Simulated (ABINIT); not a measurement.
## Short convergence ladders for a (111) slab of Li2O (cut from a parent of space group no. 225; 6 atoms in the cell)

```xyz
6
Lattice="3.2505 0.0000 0.0000 1.6253 2.8150 0.0000 0.0000 0.0000 17.9810" Properties=species:S:1:pos:R:3 pbc="T T T"
Li     1.6252     0.9383     7.0000
Li     0.0000     0.0000     8.3270
Li     3.2505     1.8767     9.6540
Li     1.6252     0.9383    10.9810
O      3.2505     1.8767     7.6635
O      3.2505     0.0000    10.3175
```

Base method: LDA (PW92), norm-conserving pseudopotentials (PseudoDojo nc-sr-04 LDA standard) (plane waves; ABINIT).

Base settings: pseudos = [Li.upf, O.upf]; ecut = 1143 eV; occopt = 3; tsmear = 0.00073499 Ha; ngkpt = 4 4 1; nshiftk = 1; shiftk = 0 0 0; potentials = PseudoDojo nc-sr-04 LDA standard; nband = 17; kptopt = 1.

The count of work is k-points × plane waves × bands × iterations; it is no time. Core times come from one kind of shared machine, to one figure; runs under 30 s give none.

**The vacuum**

The mesh stays at the base's, so the ladder's end is converged at best in this setting alone.

Only quantities that move along the ladder and can be compared are tabulated.

```tsv
vacuum between outermost atoms (Å)	free energy less the last step's (meV/atom)	largest difference of a force vector from the last step's (eV/Å)	gap on the mesh (eV)	count of work / last	core time / last (rough)
3.0	6.88	0.087	2.556	0.085	–
5.0	1.86	0.016	2.227	0.11	–
7.0	0.34	0.005	2.473	0.16	0.2
10.0	0.01	0.000	2.701	0.21	0.2
14.0	0.00	0.000	2.777	0.35	0.4
30.0	0.00	0.000	2.788	1.0	1
```

Smallest vacuum between outermost atoms (Å) that holds the gap on the mesh within 0.05 eV of the last step, with all finer ones: 14.0, at 0.35 of the last step's count of work and about 0.4 of the last step's time; the step before is off by 0.086 eV.

Smallest vacuum between outermost atoms (Å) that holds the free energy within 5 meV/atom of the last step, with all finer ones: 5.0, at 0.11 of the last step's count of work; the step before is off by 6.9 meV/atom.

Smallest vacuum between outermost atoms (Å) that holds the forces within 0.005 eV/Å of the last step, with all finer ones: 7.0, at 0.16 of the last step's count of work and about 0.2 of the last step's time; the step before is off by 0.016 eV/Å.

**The k-point mesh**

Only quantities that move along the ladder and can be compared are tabulated.

| ngkpt | free energy less the last step's (meV/atom) | largest difference of a force vector from the last step's (eV/Å) | count of work / last | core time / last (rough) |
|---|---|---|---|---|
| 2 2 1 | 71.50 | 0.107 | 0.033 | – |
| 4 4 1 | 0.55 | 0.003 | 0.13 | 0.1 |
| 5 5 1 | 0.07 | 0.000 | 0.16 | 0.1 |
| 7 7 1 | 0.00 | 0.000 | 0.27 | 0.3 |
| 16 16 1 | 0.00 | 0.000 | 1.0 | 1 |

Coarsest ngkpt that holds the forces within 0.005 eV/Å of the last step, with all finer ones: 4 4 1, at 0.13 of the last step's count of work and about 0.1 of the last step's time; the step before is off by 0.11 eV/Å.

Coarsest ngkpt that holds the free energy within 2 meV/atom of the last step, with all finer ones: 4 4 1, at 0.13 of the last step's count of work and about 0.1 of the last step's time; the step before is off by 71 meV/atom.

**The plane-wave cutoff**

The mesh stays at the base's, so the ladder's end is converged at best in this setting alone.

Only quantities that move along the ladder and can be compared are tabulated.

| ecut | free energy less the last step's (meV/atom) | largest difference of a force vector from the last step's (eV/Å) | gap on the mesh (eV) | count of work / last | core time / last (rough) |
|---|---|---|---|---|---|
| 571 eV | 1089.56 | 0.096 | 2.761 | 0.13 | – |
| 680 eV | 312.63 | 0.008 | 2.761 | 0.17 | 0.2 |
| 789 eV | 76.89 | 0.006 | 2.779 | 0.21 | 0.2 |
| 1143 eV | 0.22 | 0.000 | 2.777 | 0.35 | 0.3 |
| 1361 eV | 0.11 | 0.000 | 2.777 | 0.46 | 0.4 |
| 2286 eV | 0.00 | 0.000 | 2.777 | 1.0 | 1 |

Coarsest ecut that holds the forces within 0.005 eV/Å of the last step, with all finer ones: 1143 eV, at 0.35 of the last step's count of work and about 0.3 of the last step's time; the step before is off by 0.006 eV/Å.

Coarsest ecut that holds the gap on the mesh within 0.01 eV of the last step, with all finer ones: 789 eV, at 0.21 of the last step's count of work and about 0.2 of the last step's time; the step before is off by 0.016 eV.

Coarsest ecut that holds the free energy within 2 meV/atom of the last step, with all finer ones: 1143 eV, at 0.35 of the last step's count of work and about 0.3 of the last step's time; the step before is off by 77 meV/atom.

On the base run: the starting cell has typed, rounded lattice constants, without a prior relaxation at this level. The slab is cut from that crystal, and its faces are unrelaxed. Its lattice was rescaled by up to half a per cent. Spin polarisation is off, though cut faces can carry moments; a gap of a slab can lie between surface states.
